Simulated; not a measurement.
The parent structure is MgO in the rock salt structure (space group Fm-3m, No. 225; a = 4.1592 Å). Axes: x, y, z lie along the cube axes.

Level of theory: LDA (PAW; 420 eV plane waves; no SOC).

For the base:

* **Shortest interatomic distance**: 2.080 Å

Modification: the cell is stretched by 3.00 % along z with no lateral relaxation; the atoms relax in the strained cell.

What happens to the energy relative to the base?

The energy rises by 7.3 meV/atom.

The shortest interatomic distance is still 2.080 Å, since the Mg–O bonds in the xy plane keep their length; only those along z are stretched.

Stability against distortions was not tested.
